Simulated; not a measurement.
Start from ZnS in the zinc blende structure (space group F-43m, No. 216).

```
CELL_PARAMETERS angstrom
      0.00000     2.67846     2.67846
      2.67846     0.00000     2.67846
      2.67846     2.67846     0.00000
ATOMIC_POSITIONS crystal
  S  0.75000 0.75000 0.75000
  Zn 0.00000 0.00000 0.00000
```

Cartesian axes are those of the cell as printed.

All numbers come from plane-wave PAW DFT at the PBEsol level (unnamed code 420 eV), without spin-orbit coupling, earlier PAW set.

Base values:

| Quantity | Value |
|---|---|
| Electron mass | 0.17 mₑ (at Γ) |
| Valley order | Γ 2.08 eV; X along ⟨100⟩ 3.17 eV; L along ⟨111⟩ 3.23 eV |
| Pressure | -0.1 kbar |

Now apply this change: uniaxial strain ε_yy = +2.46 %, all other strain components held at zero, atoms relaxed at fixed cell.

What does the calculation give for the electron mass, valley order and pressure after the change?

The electron mass changes from 0.17 mₑ (at Γ) to 0.16 mₑ (at Γ); the valley order (the lowest conduction-band minima on the path, energy above the VBM, named in the base's zone) changes from Γ 2.08 eV; X along ⟨100⟩ 3.17 eV; L along ⟨111⟩ 3.23 eV to Γ 1.94 eV; L along [1-1-1] 3.15 eV; X along [001] 3.16 eV; X along [010] 3.29 eV; the pressure (mean of the normal stresses, compression positive) drops by 18.3 kbar (-0.1 kbar → -18.4 kbar).

The levels and masses belong to the bands next to the band gap. Effective masses come from finite differences of ±0.01 Å⁻¹. No phonon test of stability was made.
